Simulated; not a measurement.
## CsCl-type LiH (model structure): properties by level of theory

```tsv
level (code)	lattice parameter a (Å)	enthalpy of formation (eV/atom)
LDA	2.447	-0.316
PBEsol	2.491	-0.222
PBE-D4	2.492	-0.248
r²SCAN	[?]	-0.227
HSE06	2.494	[?]
```

Q: What belongs in the gaps?

A: 
- r²SCAN, lattice parameter a (Å): 2.502
- HSE06, enthalpy of formation (eV/atom): -0.208

Caveats: exact exchange on metals is sensitive to the k mesh and can open a false gap (HSE06). The program's density-functional and Hartree–Fock values are scalar-relativistic unless marked +SOC, with PAW data made under PBE.

A model structure was made by putting elements into a prototype or built by hand; it is no filed structure, need not be a known phase, and can be a saddle point held by its symmetry.
